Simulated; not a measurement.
Consider the following.

End structure of the unreconstructed (001) surface of TiAl3 (top plane 2 Al):

```
CELL_PARAMETERS angstrom
      7.69238     0.00000     0.00000
      0.00000     7.69238     0.00000
      0.00000     0.00000    28.00000
ATOMIC_POSITIONS crystal
  Al 0.25000 0.00000 0.34996
  Al 0.25000 0.50000 0.34996
  Al 0.75000 0.00000 0.34996
  Al 0.75000 0.50000 0.34996
  Al 0.00000 0.25000 0.34996
  Al 0.00000 0.75000 0.34996
  Al 0.50000 0.25000 0.34996
  Al 0.50000 0.75000 0.34996
  Al 0.00000 0.00000 0.42513
  Al 0.00000 0.50000 0.42513
  Al 0.50000 0.00000 0.42513
  Al 0.50000 0.50000 0.42513
  Ti 0.25000 0.25000 0.42282
  Ti 0.25000 0.75000 0.42282
  Ti 0.75000 0.25000 0.42282
  Ti 0.75000 0.75000 0.42282
  Al 0.00000 0.25000 0.50000
  Al 0.00000 0.75000 0.50000
  Al 0.50000 0.25000 0.50000
  Al 0.50000 0.75000 0.50000
  Al 0.25000 0.00000 0.50000
  Al 0.25000 0.50000 0.50000
  Al 0.75000 0.00000 0.50000
  Al 0.75000 0.50000 0.50000
  Al 0.25000 0.25000 0.57487
  Al 0.25000 0.75000 0.57487
  Al 0.75000 0.25000 0.57487
  Al 0.75000 0.75000 0.57487
  Ti 0.00000 0.00000 0.57718
  Ti 0.00000 0.50000 0.57718
  Ti 0.50000 0.00000 0.57718
  Ti 0.50000 0.50000 0.57718
  Al 0.25000 0.00000 0.65004
  Al 0.25000 0.50000 0.65004
  Al 0.75000 0.00000 0.65004
  Al 0.75000 0.50000 0.65004
  Al 0.00000 0.25000 0.65004
  Al 0.00000 0.75000 0.65004
  Al 0.50000 0.25000 0.65004
  Al 0.50000 0.75000 0.65004
```

Set-up: 40 atoms, 8.4 Å thick at the start (thin: gaps and levels are the slab's own); mesh 4x4x1; 0.1 eV smearing; dipole correction on; single point; on the structure that PBE left; no spin, no spin-orbit, no U.

### Question
Give the work function of the top face at the level r2SCAN, at the PBE geometry.

### Answer
4.28 eV
